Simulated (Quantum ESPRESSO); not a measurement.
Quantum ESPRESSO is run on Nb2CS2 (P-3m1, 5 atoms in the cell), and the run fails. The aim is a self-consistent single point with DFT, PBEsol, plane waves, PseudoDojo standard norm-conserving (PBESOL) pseudopotentials.

Input:

```fortran
&control
 calculation = 'scf',
 prefix = 'pwscf',
 outdir = './tmp',
 pseudo_dir = './',
 tprnfor = .true.,
 tstress = .true.,
/
&system
 ibrav = 0,
 celldm(1) = 6.177514652,
 nat = 5,
 ntyp = 3,
 ecutwfc = 85,
 occupations = 'smearing',
 smearing = 'mp',
 degauss = 0.0099958,
/
ATOMIC_SPECIES
Nb    92.9064  Nb.upf
S     32.0600  S.upf
C     12.0110  C.upf
ATOMIC_POSITIONS bohr
Nb    0.000000000    3.566589747    2.277359975
Nb    3.088757326    1.783294874   13.874129212
S     0.000000000    3.566589747   10.773043288
S     3.088757326    1.783294874    5.378445899
C     0.000000000    0.000000000    0.000000000
K_POINTS automatic
8 8 3  0 0 0
CELL_PARAMETERS alat
   1.000000000     0.000000000     0.000000000
  -0.500000000     0.866025404     0.000000000
   0.000000000     0.000000000     2.614561049
```

Log, with long lists cut:

```
     This program is part of the open-source Quantum ESPRESSO suite
     for quantum simulation of materials; please cite

 %%%%%%%%%%%%%%%%%%%%%%%%%%%%%%%%%%%%%%%%%%%%%%%%%%%%%%%%%%%%%%%%%%%%%%%%%%%%%%
     Error in routine  read_namelists (1):
      bad line in namelist &electrons: "   0.000000000     0.000000000     2.614561049" (error could be in the previous line)
 %%%%%%%%%%%%%%%%%%%%%%%%%%%%%%%%%%%%%%%%%%%%%%%%%%%%%%%%%%%%%%%%%%%%%%%%%%%%%%

     stopping ...
```

### Question
From the messages shown, name the fault and mend the input.

### Answer
The fault is a required namelist left out. The program reads the namelists in a fixed order, even empty ones. To fix it, add the namelist. The program stopped before any SCF iteration.

An input that runs soundly differs in these lines (not the only fix; some lines may just follow from the change or write a value another way):
```diff
+&electrons
+ conv_thr = 1.0e-11,
+ mixing_beta = 0.4,
+/
```

With that input, the run converged in 16 iterations: free energy E − TS -4155.7588 eV; Fermi level (on the code's own zero) 12.51 eV; pressure -4.19 GPa; largest force (vector length) 0.340 eV/Å (DFT, PBEsol, plane waves, PseudoDojo standard norm-conserving (PBESOL) pseudopotentials).

On the sound input: the starting cell comes from a database of published, mostly measured structures (it also holds non-ambient and calculated ones), without a prior relaxation at this level. Spin polarisation is off. With a pressure of about -4 GPa the cell is away from its equilibrium volume at this level.
